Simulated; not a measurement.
The parent structure is GeSe in the GeS type structure (space group Pnma, No. 62; a = 10.9665 Å, b = 3.7980 Å, c = 4.5463 Å; layered, stacked along the Cartesian x axis).

Modification: a free-standing slab of 1 layer (4 atoms, 4 a layer) is cut normal to the stacking axis, with 15 Å of vacuum and the in-plane cell relaxed.

Levels (PAW): r2SCAN+rVV10 (500 eV, no spin-orbit coupling); HSE06 (420 eV, without spin-orbit coupling).

The geometry is relaxed with r2SCAN+rVV10.

| Quantity | Value |
|---|---|
| r2SCAN+rVV10 lowest conduction level above the VBM at special points | Γ 1.70 eV; X 1.80 eV; Z 2.21 eV |

With HSE06 at the same geometry, the lowest conduction level above the VBM at special points becomes Γ 2.07 eV; X 2.11 eV; Z 2.53 eV (r2SCAN+rVV10: Γ 1.70 eV; X 1.80 eV; Z 2.21 eV).

Single points use the geometry relaxed with r2SCAN+rVV10. HSE06 gaps are upper bounds (no full band path). The levels and masses belong to the bands next to the band gap. No phonon test of stability was made. Labels are those of the standard path for the slab's own space group (Pmn2_1), not the parent's: X is the zone-boundary point along the shorter in-plane axis (3.77 Å), Z the one along the longer (4.62 Å).
